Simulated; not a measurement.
Step 10 of a relaxation of a melt-quenched model of amorphous germanium selenide (Ge36Se54). It is a model cell: composition and starting density were chosen by hand, and all elements were melted together.

```yaml
crystal:
  lattice:
    - [13.79635, 0.00000, 0.00000]
    - [0.00000, 13.79635, 0.00000]
    - [0.00000, 0.00000, 13.79635]
  atoms:
    - { symbol: Ge, position: [0.79430, 0.18288, 0.86041] }
    - { symbol: Ge, position: [0.19724, 0.69035, 0.43356] }
    - { symbol: Ge, position: [0.66048, 0.79133, 0.01478] }
    - { symbol: Ge, position: [0.71992, 0.93773, 0.86175] }
    - { symbol: Ge, position: [0.82286, 0.44725, 0.00368] }
    - { symbol: Ge, position: [0.98443, 0.15670, 0.25064] }
    - { symbol: Ge, position: [0.07564, 0.68726, 0.85988] }
    - { symbol: Ge, position: [0.68261, 0.96828, 0.23728] }
    - { symbol: Ge, position: [0.57227, 0.53173, 0.04475] }
    - { symbol: Ge, position: [0.60930, 0.28467, 0.42151] }
    - { symbol: Ge, position: [0.33183, 0.05261, 0.37469] }
    - { symbol: Ge, position: [0.05665, 0.26435, 0.02306] }
    - { symbol: Ge, position: [0.73075, 0.76331, 0.41969] }
    - { symbol: Ge, position: [0.15590, 0.61876, 0.18351] }
    - { symbol: Ge, position: [0.20884, 0.08932, 0.11800] }
    - { symbol: Ge, position: [0.94807, 0.08451, 0.64719] }
    - { symbol: Ge, position: [0.36777, 0.01687, 0.73257] }
    - { symbol: Ge, position: [0.37165, 0.31874, 0.48475] }
    - { symbol: Ge, position: [0.16142, 0.23645, 0.67509] }
    - { symbol: Ge, position: [0.61379, 0.83648, 0.64449] }
    - { symbol: Ge, position: [0.38727, 0.80527, 0.60829] }
    - { symbol: Ge, position: [0.34715, 0.99194, 0.04641] }
    - { symbol: Ge, position: [0.92523, 0.38394, 0.77450] }
    - { symbol: Ge, position: [0.88170, 0.69090, 0.19707] }
    - { symbol: Ge, position: [0.49477, 0.26156, 0.70169] }
    - { symbol: Ge, position: [0.31573, 0.21865, 0.89794] }
    - { symbol: Ge, position: [0.93062, 0.42070, 0.33414] }
    - { symbol: Ge, position: [0.27730, 0.83864, 0.21875] }
    - { symbol: Ge, position: [0.31765, 0.45784, 0.72173] }
    - { symbol: Ge, position: [0.83993, 0.34339, 0.57148] }
    - { symbol: Ge, position: [0.92536, 0.84699, 0.75784] }
    - { symbol: Ge, position: [0.95392, 0.72078, 0.56301] }
    - { symbol: Ge, position: [0.43580, 0.36840, 0.16927] }
    - { symbol: Ge, position: [0.32150, 0.60222, 0.98080] }
    - { symbol: Ge, position: [0.46074, 0.77502, 0.37137] }
    - { symbol: Ge, position: [0.68451, 0.26936, 0.19786] }
    - { symbol: Se, position: [0.60739, 0.67814, 0.33503] }
    - { symbol: Se, position: [0.24156, 0.41594, 0.56114] }
    - { symbol: Se, position: [0.86279, 0.02102, 0.91033] }
    - { symbol: Se, position: [0.07118, 0.86129, 0.85889] }
    - { symbol: Se, position: [0.32655, 0.67167, 0.21511] }
    - { symbol: Se, position: [0.17382, 0.07690, 0.29055] }
    - { symbol: Se, position: [0.48805, 0.43570, 0.71850] }
    - { symbol: Se, position: [0.25325, 0.90128, 0.65256] }
    - { symbol: Se, position: [0.59193, 0.46906, 0.20183] }
    - { symbol: Se, position: [0.88536, 0.68388, 0.37737] }
    - { symbol: Se, position: [0.99350, 0.26561, 0.40793] }
    - { symbol: Se, position: [0.43222, 0.44838, 0.98657] }
    - { symbol: Se, position: [0.50295, 0.42639, 0.46061] }
    - { symbol: Se, position: [0.74825, 0.76458, 0.86495] }
    - { symbol: Se, position: [0.79254, 0.83318, 0.12846] }
    - { symbol: Se, position: [0.12556, 0.66976, 0.58644] }
    - { symbol: Se, position: [0.62119, 0.20748, 0.59424] }
    - { symbol: Se, position: [0.23649, 0.36675, 0.84660] }
    - { symbol: Se, position: [0.12365, 0.55568, 0.34285] }
    - { symbol: Se, position: [0.36656, 0.66452, 0.49863] }
    - { symbol: Se, position: [0.86555, 0.18242, 0.50828] }
    - { symbol: Se, position: [0.03691, 0.73991, 0.13061] }
    - { symbol: Se, position: [0.67438, 0.98921, 0.70122] }
    - { symbol: Se, position: [0.40931, 0.95915, 0.22299] }
    - { symbol: Se, position: [0.25639, 0.25954, 0.06270] }
    - { symbol: Se, position: [0.04537, 0.32267, 0.20068] }
    - { symbol: Se, position: [0.50857, 0.89891, 0.51325] }
    - { symbol: Se, position: [0.96752, 0.48297, 0.91131] }
    - { symbol: Se, position: [0.77869, 0.11847, 0.25132] }
    - { symbol: Se, position: [0.59223, 0.94921, 0.98382] }
    - { symbol: Se, position: [0.17829, 0.50904, 0.05542] }
    - { symbol: Se, position: [0.72939, 0.71956, 0.59112] }
    - { symbol: Se, position: [0.48911, 0.19713, 0.86679] }
    - { symbol: Se, position: [0.22707, 0.08479, 0.82773] }
    - { symbol: Se, position: [0.28577, 0.61342, 0.78794] }
    - { symbol: Se, position: [0.52201, 0.69945, 0.05876] }
    - { symbol: Se, position: [0.35412, 0.18956, 0.61918] }
    - { symbol: Se, position: [0.17939, 0.85134, 0.36472] }
    - { symbol: Se, position: [0.52699, 0.20957, 0.13454] }
    - { symbol: Se, position: [0.98591, 0.89842, 0.59178] }
    - { symbol: Se, position: [0.93860, 0.65816, 0.73755] }
    - { symbol: Se, position: [0.40301, 0.22317, 0.34232] }
    - { symbol: Se, position: [0.69304, 0.52430, 0.91694] }
    - { symbol: Se, position: [0.80945, 0.27460, 0.03278] }
    - { symbol: Se, position: [0.76490, 0.41836, 0.43500] }
    - { symbol: Se, position: [0.49171, 0.75602, 0.73908] }
    - { symbol: Se, position: [0.04127, 0.08651, 0.06290] }
    - { symbol: Se, position: [0.83183, 0.52227, 0.16197] }
    - { symbol: Se, position: [0.74353, 0.93381, 0.40512] }
    - { symbol: Se, position: [0.75857, 0.37955, 0.72318] }
    - { symbol: Se, position: [0.99897, 0.40626, 0.61751] }
    - { symbol: Se, position: [0.21787, 0.86096, 0.05802] }
    - { symbol: Se, position: [0.11016, 0.10178, 0.57192] }
    - { symbol: Se, position: [0.97167, 0.21879, 0.81755] }
```

These are PBE, scalar-relativistic without spin-orbit coupling, PAW (unnamed code default set, large-core Se) (plane waves to 420 eV) values and carry that method's errors. Sampling: the zone centre alone; Fermi-Dirac width 0.05 eV; no spin polarisation.

Task: Predict the force on each atom.

Result: 
| atom | Fx | Fy | Fz |
|---|---|---|---|
| Ge1 | 0.03 | 0.01 | -0.02 |
| Ge2 | 0.01 | -0.01 | -0.04 |
| Ge3 | 0.06 | 0.09 | 0.04 |
| Ge4 | 0.01 | 0.01 | 0.04 |
| Ge5 | -0.03 | -0.04 | 0.05 |
| Ge6 | 0.04 | -0.06 | -0.25 |
| Ge7 | -0.01 | 0.03 | -0.02 |
| Ge8 | 0.03 | -0.11 | 0.03 |
| Ge9 | 0.01 | 0.00 | 0.06 |
| Ge10 | 0.02 | 0.04 | 0.04 |
| Ge11 | -0.01 | 0.01 | -0.01 |
| Ge12 | -0.02 | 0.13 | -0.08 |
| Ge13 | 0.05 | 0.01 | 0.04 |
| Ge14 | -0.01 | 0.03 | -0.01 |
| Ge15 | 0.01 | 0.04 | -0.02 |
| Ge16 | 0.16 | -0.14 | 0.16 |
| Ge17 | -0.01 | -0.05 | 0.08 |
| Ge18 | 0.02 | 0.01 | -0.07 |
| Ge19 | 0.02 | -0.04 | -0.06 |
| Ge20 | 0.03 | -0.04 | 0.00 |
| Ge21 | 0.02 | -0.01 | 0.01 |
| Ge22 | -0.02 | -0.02 | -0.03 |
| Ge23 | 0.03 | -0.07 | 0.04 |
| Ge24 | -0.02 | 0.01 | -0.02 |
| Ge25 | -0.01 | 0.00 | -0.04 |
| Ge26 | -0.04 | 0.02 | 0.01 |
| Ge27 | 0.03 | 0.12 | -0.19 |
| Ge28 | -0.02 | 0.04 | -0.07 |
| Ge29 | -0.03 | -0.03 | -0.04 |
| Ge30 | -0.16 | 0.38 | 0.19 |
| Ge31 | -0.07 | 0.03 | 0.02 |
| Ge32 | 0.11 | 0.03 | 0.05 |
| Ge33 | -0.01 | -0.05 | -0.02 |
| Ge34 | 0.00 | -0.02 | -0.01 |
| Ge35 | 0.01 | -0.01 | -0.01 |
| Ge36 | -0.01 | -0.05 | -0.01 |
| Se37 | 0.03 | 0.01 | 0.01 |
| Se38 | -0.01 | -0.01 | -0.02 |
| Se39 | -0.05 | -0.05 | -0.01 |
| Se40 | 0.06 | -0.04 | 0.01 |
| Se41 | 0.01 | 0.00 | 0.00 |
| Se42 | -0.05 | -0.01 | -0.01 |
| Se43 | 0.02 | -0.04 | -0.01 |
| Se44 | 0.00 | 0.02 | -0.04 |
| Se45 | -0.04 | 0.03 | 0.01 |
| Se46 | 0.02 | 0.01 | 0.15 |
| Se47 | -0.04 | -0.25 | 0.27 |
| Se48 | -0.02 | 0.04 | -0.05 |
| Se49 | 0.01 | -0.05 | 0.01 |
| Se50 | -0.08 | 0.01 | 0.04 |
| Se51 | -0.04 | 0.04 | -0.03 |
| Se52 | -0.07 | -0.02 | 0.00 |
| Se53 | -0.07 | -0.01 | 0.04 |
| Se54 | 0.00 | -0.01 | 0.01 |
| Se55 | 0.06 | -0.03 | 0.00 |
| Se56 | 0.00 | 0.00 | -0.01 |
| Se57 | -0.06 | 0.02 | -0.33 |
| Se58 | 0.09 | -0.05 | 0.01 |
| Se59 | -0.02 | 0.04 | 0.05 |
| Se60 | -0.02 | 0.02 | 0.04 |
| Se61 | 0.08 | -0.04 | 0.00 |
| Se62 | -0.12 | -0.01 | 0.14 |
| Se63 | -0.01 | -0.01 | -0.02 |
| Se64 | 0.04 | 0.01 | -0.06 |
| Se65 | -0.06 | -0.01 | -0.07 |
| Se66 | 0.12 | -0.02 | -0.01 |
| Se67 | 0.02 | 0.00 | -0.01 |
| Se68 | -0.03 | 0.02 | 0.02 |
| Se69 | 0.02 | 0.02 | -0.02 |
| Se70 | 0.04 | -0.02 | 0.00 |
| Se71 | 0.02 | 0.02 | 0.02 |
| Se72 | 0.01 | 0.05 | -0.01 |
| Se73 | 0.00 | 0.00 | 0.03 |
| Se74 | -0.03 | 0.00 | 0.00 |
| Se75 | 0.01 | 0.07 | 0.00 |
| Se76 | -0.02 | -0.04 | -0.07 |
| Se77 | 0.00 | 0.00 | -0.03 |
| Se78 | -0.03 | -0.01 | -0.01 |
| Se79 | 0.04 | -0.01 | 0.02 |
| Se80 | 0.02 | -0.04 | -0.04 |
| Se81 | -0.07 | 0.06 | 0.10 |
| Se82 | -0.02 | 0.01 | -0.01 |
| Se83 | 0.01 | -0.05 | -0.02 |
| Se84 | 0.00 | -0.04 | 0.04 |
| Se85 | 0.00 | 0.01 | -0.05 |
| Se86 | 0.02 | -0.04 | 0.00 |
| Se87 | -0.10 | 0.07 | 0.00 |
| Se88 | 0.03 | 0.00 | 0.05 |
| Se89 | 0.06 | 0.03 | 0.05 |
| Se90 | -0.02 | 0.01 | -0.03 |
(forces in eV/Å)
